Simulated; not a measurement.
The reference is MoS2 in the 3R-MoS2 type structure (space group R3m, No. 160; layered, stacked along the Cartesian z axis).

```
MoS2
1.0
    1.57661     0.91026     5.99789
   -1.57661     0.91026     5.99789
    0.00000    -1.82051     5.99789
Mo S
1 2
Cartesian
  0.00000   0.00000   0.00032
  0.00000   0.00000  13.55880
  0.00000   0.00000  10.43186
```

Cartesian axes are those of the cell as printed.

(Cell as relaxed with PBE-D3(BJ).)

Levels (PAW, earlier PAW set): PBE-D3(BJ) (420 eV, no spin-orbit coupling); r2SCAN+rVV10 (500 eV, no spin-orbit coupling).

Each level relaxes its own structure.

```json
[
 {"base": "volume per atom", "PBE-D3(BJ)": "17.22 Å³", "r2SCAN+rVV10": "18.03 Å³"},
 {"base": "lattice parameter a", "PBE-D3(BJ)": "315.3 pm", "r2SCAN+rVV10": "317.5 pm"},
 {"base": "band gap", "PBE-D3(BJ)": "0.77 eV", "r2SCAN+rVV10": "1.02 eV"}
]
```

Now apply this change: tensile biaxial strain of 4.24 % in the plane normal to [001], as in epitaxy on a mismatched substrate; the out-of-plane cell vector and the atoms relax.

```csv
quantity,PBE-D3(BJ),r2SCAN+rVV10
smallest direct gap,1.34 eV,[?]
gap character,"indirect, T → k = (1/3, -1/3, 0.083) in the run's primitive reciprocal basis",[?]
out-of-plane strain,-2.24 %,[?]
shift of the gap caused by the change,-0.58 eV,[?]
```

Problem. Given the PBE-D3(BJ) results, estimate those of r2SCAN+rVV10.

Solution. 
- smallest direct gap, r2SCAN+rVV10: 1.36 eV
- gap character, r2SCAN+rVV10: indirect, T → k = (1/3, -1/3, 0) in the run's primitive reciprocal basis
- out-of-plane strain, r2SCAN+rVV10: -2.44 %
- shift of the gap caused by the change, r2SCAN+rVV10: -0.82 eV

PBE-D3(BJ)'s smallest direct gap lies 0.026 eV below r2SCAN+rVV10's; they agree on the gap character, indirect from T to the line k = (1/3, -1/3, z) through the corner K of the layers' hexagonal zone, and their minima on that line differ by only one step of the 12 × 12 × 12 k-mesh; PBE-D3(BJ)'s out-of-plane strain lies 0.20 % above r2SCAN+rVV10's; PBE-D3(BJ)'s shift of the gap caused by the change lies 0.24 eV above r2SCAN+rVV10's. Neither level is exact; r2SCAN+rVV10 is the comparison here, not a measurement.

Whether these cells are dynamically stable was not tested. The small gap of MoS2 under biaxial strain +4.24 %, plane normal [001], relaxed out of plane can change with the level of theory.
